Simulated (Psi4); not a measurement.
Psi4 1.11, B3LYP/def2-svp: Cr(NH)(NMe)(SH)(OSiH3) (C[N]=[Cr](=[NH])([SH])[O][SiH3]), 15 atoms. The geometry is a generated start, not checked to be a minimum at this level.

```
Property                                                 Result
-------------------------------  ------------------------------
task                                                   gradient
method                                                    b3lyp
basis                                                  def2-svp
memory                                                     7 GB
scf_type                                           df (default)
guess                            auto, which took SAD (default)
diis_max_vecs                                      10 (default)
scf_initial_accelerator                         adiis (default)
e_convergence                                   1e-08 (default)
d_convergence                                   1e-08 (default)
basis functions (reference run)                             163
grid points (reference run)                             2731141
```

```xyz
15

Cr    -0.5525    -0.5477     0.2663
N     -0.9085    -2.1432     0.1838
H     -1.1304    -3.0981    -0.0721
N     -0.6782     0.3036    -1.1285
C     -0.8189     0.7583    -2.4374
H     -1.7845     1.2692    -2.5433
H     -0.0227     1.4665    -2.6961
H     -0.7985    -0.0820    -3.1433
S     -2.2871     0.2871     1.4896
H     -2.3801     1.5018     0.9525
O      0.9317    -0.1879     1.1110
Si     2.3380     0.0623     1.8548
H      1.9796     0.7059     3.1263
H      3.1378     0.9512     0.9991
H      2.9744    -1.2470     2.0372
```
Charge 0, spin multiplicity 1.

Yardstick: the run with dft_radial_points = 200, dft_spherical_points = 974, dft_pruning_scheme = none (default), which is not proven converged either. One run each, on a shared machine, so no times are given.

Settings tried, all else as in the reference:
- dft_radial_points = 99, dft_spherical_points = 590, dft_pruning_scheme = treutler
- dft_radial_points = 150, dft_spherical_points = 770
- dft_radial_points = 99, dft_spherical_points = 590
- dft_radial_points = 35, dft_spherical_points = 110
- dft_radial_points = 75 (default), dft_spherical_points = 302 (default)
- dft_radial_points = 99, dft_spherical_points = 590, dft_pruning_scheme = robust
- dft_radial_points = 75 (default), dft_spherical_points = 302 (default), dft_pruning_scheme = treutler
- dft_radial_points = 25, dft_spherical_points = 50
- dft_radial_points = 75 (default), dft_spherical_points = 434
- dft_radial_points = 50, dft_spherical_points = 194
- dft_radial_points = 75 (default), dft_spherical_points = 302 (default), dft_pruning_scheme = robust

### Question
Sort the settings: which keep to the reference within 0.10 meV/atom in energy, 1.0 meV/Å in forces (largest component), and which don't?

### Answer
Within it: dft_radial_points = 150, dft_spherical_points = 770. At the edge (between 0.75 and 1.33 times the tolerance): dft_radial_points = 99, dft_spherical_points = 590. Outside: dft_radial_points = 99, dft_spherical_points = 590, dft_pruning_scheme = robust; dft_radial_points = 75 (default), dft_spherical_points = 434; dft_radial_points = 75 (default), dft_spherical_points = 302 (default), dft_pruning_scheme = robust; dft_radial_points = 75 (default), dft_spherical_points = 302 (default); dft_radial_points = 50, dft_spherical_points = 194; dft_radial_points = 75 (default), dft_spherical_points = 302 (default), dft_pruning_scheme = treutler; dft_radial_points = 99, dft_spherical_points = 590, dft_pruning_scheme = treutler; dft_radial_points = 25, dft_spherical_points = 50; dft_radial_points = 35, dft_spherical_points = 110.

```csv
setting,grid points,energy against the reference,difference in forces (largest component)
the reference,2731141,—,—
"dft_radial_points = 150, dft_spherical_points = 770",1628742,under 0.001 meV/atom,0.49 meV/Å
"dft_radial_points = 99, dft_spherical_points = 590",826895,−0.0013 meV/atom,1.2 meV/Å
"dft_radial_points = 99, dft_spherical_points = 590, dft_pruning_scheme = robust",578585,under 0.001 meV/atom,1.4 meV/Å
"dft_radial_points = 75 (default), dft_spherical_points = 434",462962,−0.027 meV/atom,1.9 meV/Å
"dft_radial_points = 75 (default), dft_spherical_points = 302 (default), dft_pruning_scheme = robust",221118,+0.019 meV/atom,8.4 meV/Å
"dft_radial_points = 75 (default), dft_spherical_points = 302 (default)",322392,+0.019 meV/atom,8.5 meV/Å
"dft_radial_points = 50, dft_spherical_points = 194",140252,−0.28 meV/atom,26 meV/Å
"dft_radial_points = 75 (default), dft_spherical_points = 302 (default), dft_pruning_scheme = treutler",177558,+0.67 meV/atom,100 meV/Å
"dft_radial_points = 99, dft_spherical_points = 590, dft_pruning_scheme = treutler",431345,+0.66 meV/atom,110 meV/Å
"dft_radial_points = 25, dft_spherical_points = 50",18216,+2.1 meV/atom,240 meV/Å
"dft_radial_points = 35, dft_spherical_points = 110",55816,+39 meV/atom,220 meV/Å
```

Total energies are compared; such shifts often cancel in part in energy differences. The gradients leave out the derivatives of the grid weights. No test of the SCF solution's stability was run. The tolerance is a choice made for this comparison.
